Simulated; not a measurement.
# Element substitutions in hypothetical P6_3/mmc HgI2

Base system: HgI₂ in the 2H-MoS2 type structure (space group P6_3/mmc, No. 194; a = 4.0712 Å, c = 13.5592 Å; a hypothetical phase, not in the database extracts checked; layered, stacked along the Cartesian z axis).

Each row replaces one element on all its sites; cell and atoms are relaxed.

Method: PBEsol-D3(BJ), spin-orbit coupling left out, earlier PAW set.

Q: Only one of these has no band gap. Which?
A. I → Br
B. I → F
C. I → Pb

A: C, I → Pb. Computed: I → Br: 0.92 eV; I → F: 0.47 eV; I → Pb: zero

With Hg and I present, leaving out spin-orbit coupling can change the band edges. Stability against distortions was not tested. As relaxed here, HgBr2, HgF2 and HgPb2 are hypothetical phases, not in the database extracts checked. The final runs are not spin-polarised. HgF2 and HgPb2 changed shape or symmetry markedly on relaxing and may have left the parent's structure type. A zero or small gap of HgI2 can be the functional's error rather than a property of the material.
